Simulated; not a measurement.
A 118-atom cell of O vacancy + O vacancy in beta Ga2O3, charge +4, off equilibrium (a step of a relaxation). Calculation: PBE, PAW (plane waves to 420 eV). 2×2×2 shifted k-points, no spin polarisation. The relaxation began from the geometry relaxed at the charge before, with small random moves.

```
118
Lattice="12.455 0.000 0.002 0.000 9.250 0.000 -2.785 0.000 11.420" Properties=species:S:1:pos:R:3 pbc="T T T"
Ga    -0.016     0.136     4.531
Ga     1.793     1.548     1.822
Ga     3.310    -0.021     3.953
Ga     4.901     1.546     1.152
Ga     6.172     1.540     4.550
Ga     7.739    -0.013     1.768
Ga     9.315     1.551     3.882
Ga    10.931    -0.116     1.128
O      1.733     0.052     0.639
O      1.387     0.038     3.192
O      3.584     1.543     2.511
O      2.970     1.541     5.089
O      5.831    -0.028     1.459
O      5.247    -0.025     4.234
O      8.105     1.545     0.625
O      7.525     1.541     3.207
O      9.713     0.087     2.516
O      9.284     0.015     5.076
Ga    -1.397     0.009    10.214
Ga     0.173     1.542     7.539
Ga     1.902    -0.005     9.631
Ga     3.430     1.544     6.897
Ga     4.847     1.539    10.238
Ga     6.373    -0.001     7.491
Ga     8.125     1.541     9.541
Ga     9.683     0.003     6.904
O     -2.417     1.545     9.979
O      0.503     0.004     6.356
O     -0.011     0.002     8.946
O      2.087     1.539     8.217
O      1.556     1.542    10.809
O      4.437    -0.003     7.177
O      3.855    -0.006     9.964
O      6.733     1.544     6.319
O      6.208     1.539     8.915
O      8.296    -0.005     8.185
O      7.771     0.023    10.767
O     10.684     1.540     7.168
Ga    -0.017     2.908     4.524
Ga     1.525     4.646     1.819
Ga     3.315     3.106     3.948
Ga     4.815     4.644     1.177
Ga     6.276     4.636     4.524
Ga     7.743     3.103     1.764
Ga     9.602     4.650     3.960
Ga    10.941     3.181     1.103
O     -0.945     4.583     4.252
O      1.747     3.058     0.621
O      1.388     3.039     3.174
O      3.441     4.618     2.480
O      2.953     4.638     5.091
O      5.835     3.111     1.464
O      5.245     3.109     4.240
O      8.158     4.630     0.626
O      7.663     4.601     3.227
O      9.713     2.994     2.520
O      9.311     3.050     5.079
O     12.033     4.626     1.493
Ga    -1.395     3.084    10.221
Ga     0.160     4.621     7.495
Ga     1.902     3.090     9.637
Ga     3.432     4.629     6.888
Ga     4.858     4.631    10.251
Ga     6.372     3.088     7.488
Ga     8.141     4.648     9.588
Ga     9.689     3.081     6.914
O     -2.388     4.626     9.945
O      0.510     3.069     6.355
O     -0.011     3.084     8.948
O      2.069     4.620     8.197
O      1.545     4.626    10.805
O      4.435     3.087     7.179
O      3.852     3.090     9.960
O      6.745     4.627     6.323
O      6.222     4.620     8.931
O      8.295     3.085     8.187
O      7.760     3.065    10.762
O     10.666     4.621     7.195
Ga     0.022     6.161     4.538
Ga     1.531     7.709     1.819
Ga     3.306     6.171     3.910
Ga     4.814     7.694     1.171
Ga     6.274     7.705     4.523
Ga     7.793     6.170     1.806
Ga     9.608     7.694     3.947
Ga    11.027     6.161     1.147
O     -0.937     7.772     4.230
O      1.828     6.171     0.629
O      1.373     6.168     3.212
O      3.438     7.719     2.482
O      2.957     7.699     5.093
O      5.843     6.169     1.478
O      5.269     6.165     4.212
O      8.159     7.706     0.623
O      7.662     7.733     3.222
O      9.716     6.174     2.510
O      9.233     6.166     5.107
O     12.039     7.712     1.459
Ga    -1.377     6.168    10.238
Ga     0.159     7.715     7.491
Ga     1.893     6.167     9.625
Ga     3.438     7.703     6.894
Ga     4.859     7.705    10.246
Ga     6.381     6.165     7.492
Ga     8.146     7.691     9.593
Ga     9.683     6.170     6.906
O     -2.381     7.710     9.941
O      0.487     6.169     6.334
O     -0.013     6.162     8.930
O      2.072     7.716     8.202
O      1.538     7.706    10.807
O      4.443     6.169     7.188
O      3.846     6.168     9.966
O      6.745     7.706     6.324
O      6.220     7.716     8.934
O      8.297     6.170     8.183
O      7.787     6.168    10.776
O     10.671     7.711     7.190
```

**Question.** Which atoms (counted from 1) feel the largest forces, and how much energy is released by the end of this relaxation?

**Answer.** 
```json
[
 {"atom": "Ga39", "Fx": "0.73", "Fy": "1.78", "Fz": "0.64", "size (eV/Å)": "2.03"},
 {"atom": "Ga1", "Fx": "0.89", "Fy": "-1.32", "Fz": "0.64", "size (eV/Å)": "1.71"},
 {"atom": "Ga46", "Fx": "-0.73", "Fy": "1.19", "Fz": "-0.10", "size (eV/Å)": "1.39"},
 {"atom": "Ga8", "Fx": "-0.68", "Fy": "-0.98", "Fz": "-0.66", "size (eV/Å)": "1.36"},
 {"atom": "O68", "Fx": "-0.26", "Fy": "-0.53", "Fz": "-1.22", "size (eV/Å)": "1.36"},
 {"atom": "O28", "Fx": "-0.21", "Fy": "0.62", "Fz": "-1.17", "size (eV/Å)": "1.34"}
]
```
Relaxation lowers the energy by 2.76 eV.
